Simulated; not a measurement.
# Pressure series in Ni3N

Consider Ni₃N (space group P6_322, No. 182; a = 4.5459 Å, c = 4.2402 Å; non-magnetic; a cell from a computed database, its experimental status unchecked).

Cell and atoms are relaxed at each pressure.

Calculations: PBEsol, no SOC.

Notes on the quantities. enthalpy: H = E + PV relative to the base's energy.

| case | volume per atom | enthalpy |
|---|---|---|
| base | 9.49 Å³ | – |
| pressure −2 GPa | 9.57 Å³ | -0.12 eV/atom |
| pressure −1 GPa | 9.53 Å³ | -0.06 eV/atom |
| pressure 0.3 GPa | 9.47 Å³ | +0.02 eV/atom |
| pressure 0.7 GPa | 9.46 Å³ | +0.04 eV/atom |
| pressure 1.5 GPa | 9.43 Å³ | +0.09 eV/atom |
| pressure 3 GPa | 9.37 Å³ | +0.18 eV/atom |
| pressure 5 GPa | 9.29 Å³ | +0.29 eV/atom |
| pressure 7.5 GPa | 9.20 Å³ | +0.44 eV/atom |
| pressure 10 GPa | 9.12 Å³ | +0.58 eV/atom |

Load acts through the strain it causes; cell and atoms are relaxed under it. Whether these cells are dynamically stable was not tested. Competing high-pressure phases were not computed. Seeded moments were not kept for the base. The final runs are not spin-polarised.
